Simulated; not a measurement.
The parent structure is VN in the rock salt structure (space group Fm-3m, No. 225; a = 4.1182 Å; relaxed with 0.1 eV smearing). Axes: x, y, z lie along the cube axes.

Calculations: Kohn–Sham DFT with the PBE functional, run with PAW and 420 eV plane waves, spin-orbit coupling left out, earlier PAW set.

It is then changed as follows: a pure shear with ε_yz = ε_zy = 0.0335; the atoms relax in the strained cell.

**Question.** Predict the stress tensor and what it implies for the stiffness.

**Answer.** Stress of the strained cell less that of the base (GPa, compression positive):
```
   -0.8     0.0     0.0
    0.0     0.9    -7.8
    0.0    -7.8     0.9
```

Then −Δσ/γ with γ = 2ε = 0.0670 gives secant stiffness values (nonlinear terms included at this strain): C44 ≈ 116 GPa.

As a check, the harmonic strain energy −½ V₀ Δσ:ε is 14 meV/atom; the computed energy rise is 15 meV/atom.

No phonon test of stability was made. All final runs are without spin polarisation.
